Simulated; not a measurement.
Base system: Yb in the fcc (Cu type) structure (space group Fm-3m, No. 225; a = 5.067 Å; relaxed with 0.1 eV smearing). Axes: x, y, z lie along the cube axes.

All numbers come from an electronic-structure code, PBEsol, PAW, cutoff 420 eV, no spin-orbit coupling, earlier PAW set.

Strains are applied to the cell and any free atomic positions relax; under biaxial strain the out-of-plane vector relaxes too.

One change was made to it. Results:

The pressure (mean of the normal stresses, compression positive) goes from zero to -0.5 GPa; the energy increases by 2.5 meV/atom.

Problem. Name the change that was made.
A) biaxial strain −4.66 %, plane normal [110], relaxed out of plane
B) biaxial strain −2.00 %, plane normal [001], relaxed out of plane
C) strain tensor (xx, yy, zz, yz, xz, xy) = (+0.61, +2.65, −0.83, +0.93, +0.43, −0.06) %

Solution. C, strain tensor (xx, yy, zz, yz, xz, xy) = (+0.61, +2.65, −0.83, +0.93, +0.43, −0.06) %. For comparison, the pressure in the other runs: biaxial strain −2.00 %, plane normal [001], relaxed out of plane gives 0.3 GPa; biaxial strain −4.66 %, plane normal [110], relaxed out of plane gives 1.8 GPa.

The state of the 4f shell was not checked for lower solutions. No phonon test of stability was made. Seeded moments were not kept for the base. All final runs are without spin polarisation.
